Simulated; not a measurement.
Take CdSe in the wurtzite structure (space group P6_3mc, No. 186; a = 4.3827 Å, c = 7.1545 Å) as the base.

Level of theory: PBE (plane waves to 420 eV, PAW, scalar-relativistic without spin-orbit coupling).

Its conduction minimum is a single valley at Γ with mass 0.057 mₑ.

Modification: electron doping at 2.0×10^21 cm⁻³ (0.238 per cell), with a uniform compensating background at fixed cell and a 300 K Fermi–Dirac width.

**Question.** Where would a parabolic band put the Fermi level, and where does the calculation put it?

**Answer.** k_F = (3π²n)^(1/3) = 0.390 Å⁻¹, so ħ²k_F²/2m = 10 eV above the band edge at zero temperature. The calculation gives 1.85 eV (to 0.05 eV): the band is strongly non-parabolic or higher valleys fill at this density.

Carriers are added with a uniform compensating background; total energy and stress of such cells depend on the potential's zero and are not compared. Masses are band curvatures over ±0.01 Å⁻¹ around the edge. Relaxations can't break the symmetry they start with, and stability was not tested.

The program is a quantum-chemistry and plane-wave code.
